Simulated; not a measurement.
Take VN in the rock salt structure (space group Fm-3m, No. 225; a = 4.1029 Å; weakly magnetic (sensitive to the mesh)) as the base. Axes: x, y, z lie along the cube axes.

All numbers come from plane-wave PAW DFT at the r2SCAN level (unnamed code 500 eV), without spin-orbit coupling.

For the base:

Pressure: 0.0 GPa

Now apply this change: tensor shear ε_xy = −1.48 % (engineering shear γ = -0.0296), atoms relaxed at fixed cell.

### Question
What does the calculation give for the pressure after the change?

### Answer
The pressure (mean of the normal stresses, compression positive) goes from zero to 0.8 GPa.

### Question
What happens to the energy relative to the base?

### Answer
The energy rises by 3.0 meV/atom.

Other magnetic orders, which the real material may have, were not ruled out. Without a gap, meshes like the base's 19×19×19 leave anisotropic stresses uncertain by several tenths of a GPa, and small strain energies with them. The cells carry an imposed strain or load. No phonon test of stability was made. Seeded moments were not kept for the base.
